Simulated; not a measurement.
InBi (space group P4/nmm, No. 129)

```
InBi
1.0
    4.90911     0.00000     0.00000
    0.00000     4.90911     0.00000
    0.00000     0.00000     4.88724
In Bi
2 2
Direct
  0.00000   0.00000   0.00000
  0.50000   0.50000   0.00000
  0.00000   0.50000   0.40069
  0.50000   0.00000   0.59931
```

Computed with PBE-D3(BJ)/PAW, without spin-orbit coupling, earlier PAW set. k-mesh 10×10×10 (Γ-centred); smearing 0.05 eV (Fermi–Dirac).

| Property | Result |
|---|---|
| Volume per atom | 29.44 Å³ |
| Density | 9.13 g/cm³ |
| Band gap | zero |
| Total energy | -8998.977 eV/atom (σ→0; compares only within this code and set-up) |

Whether these cells are dynamically stable was not tested.
